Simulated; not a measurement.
The starting structures come from a database of crystals and need not be the phases stable at ambient conditions.

 Where the default PAW files enter, the runs use the earlier of the program's two default sets.

Data:

```
CELL_PARAMETERS angstrom
      3.30779     0.00000     0.00000
     -1.65390     2.86463     0.00000
      0.00000     0.00000     4.98288
ATOMIC_POSITIONS crystal
  Mg 0.33333 0.66667 0.00216
  Mg 0.66667 0.33333 0.50216
  O  0.33333 0.66667 0.40244
  O  0.66667 0.33333 0.90244
```

Space group of this cell: P6_3mc, wurtzite. The cell is taken as given.

Computed with r2SCAN (plane waves, PAW).

The current runs along the normal of the first two printed vectors; no spin-orbit coupling. Scaled by the factor s: both lengths across the current (ions clamped). Meshes 12×12×6 and 12×12 across the current in all rows.

```csv
s,mean pressure (GPa),slowest mid-gap decay constant κ (1/Å)
0.98,5.6,?
1.00,-0.3,0.316
1.02,-5.1,0.307
```

Problem. Take the slope of the slowest mid-gap decay constant κ against ln s from the two given rows, extrapolate to s = 0.98, and say what the run there gives.

Solution. Slope = (0.307 − 0.316) / ln 1.02 = -0.454 1/Å. The line gives 0.316 + (-0.454) × ln 0.98 = 0.325 1/Å. The run gives 0.326 1/Å, which agrees with the line within the rounding of the table: κ is close to linear in ln s over this range.
